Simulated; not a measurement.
```xyz
48
Lattice="4.3699 0.0000 0.0000 0.0000 8.7398 0.0000 0.0000 0.0000 37.2903" Properties=species:S:1:pos:R:3 pbc="T T T"
Zn     0.0000     0.0000    37.4295
Ga     0.0000     4.3699     0.0712
Sb     2.1850     0.0000     1.5425
Sb     2.1850     4.3699     1.6125
Ga     2.1850     2.1207     3.1354
Ga     2.1850     6.6192     3.1354
Sb     0.0000     2.1995     4.6970
Sb     0.0000     6.5404     4.6970
Ga     0.0000     0.0000     6.2407
Ga     0.0000     4.3699     6.2694
Sb     2.1850     0.0000     7.8046
Sb     2.1850     4.3699     7.8283
Ga     2.1850     2.1764     9.3759
Ga     2.1850     6.5634     9.3759
Sb     0.0000     2.1754    10.9359
Sb     0.0000     6.5645    10.9359
Ga     0.0000     0.0000    12.5131
Ga     0.0000     4.3699    12.4790
Sb     2.1850     0.0000    14.0763
Sb     2.1850     4.3699    14.0319
Ga     2.1850     2.2121    15.6150
Ga     2.1850     6.5277    15.6150
Sb     0.0000     2.1117    17.1726
Sb     0.0000     6.6281    17.1726
Zn     0.0000     0.0000    18.7454
Ga     0.0000     4.3699    18.5420
Te     2.1850     0.0000    20.3064
Te     2.1850     4.3699    20.2624
Zn     2.1850     2.1586    21.8348
Zn     2.1850     6.5813    21.8348
Te     0.0000     2.2031    23.3806
Te     0.0000     6.5367    23.3806
Zn     0.0000     0.0000    24.9073
Zn     0.0000     4.3699    24.9440
Te     2.1850     0.0000    26.4568
Te     2.1850     4.3699    26.4875
Zn     2.1850     2.1741    28.0155
Zn     2.1850     6.5658    28.0155
Te     0.0000     2.1714    29.5630
Te     0.0000     6.5684    29.5630
Zn     0.0000     0.0000    31.1293
Zn     0.0000     4.3699    31.0817
Te     2.1850     0.0000    32.6851
Te     2.1850     4.3699    32.6240
Zn     2.1850     2.2192    34.1981
Zn     2.1850     6.5206    34.1981
Te     0.0000     2.1759    35.7488
Te     0.0000     6.5639    35.7488
```

These are PBE (plane waves to 420 eV, PAW) values and carry that method's errors. Scalar-relativistic, without spin–orbit coupling; with elements this heavy it can move edges by tenths of an eV. Its k-point mesh 7×4×1, Fermi–Dirac width 0.01 eV.

Question: This cell holds two materials in layers. Name them, and give its gap.

Answer: A (001) superlattice of 6 double layers of GaSb and 6 of ZnTe (both in the zinc blende type), in-plane lattice that of ZnTe; at each interface one plane holds the two cations half and half, in a 1x2 pattern; the cell holds Zn12Ga12Sb12Te12.
The PBE gap of the superlattice over the mesh and listed points off it comes out as under 0.05 eV, a closing that PBE's small gaps can cause.
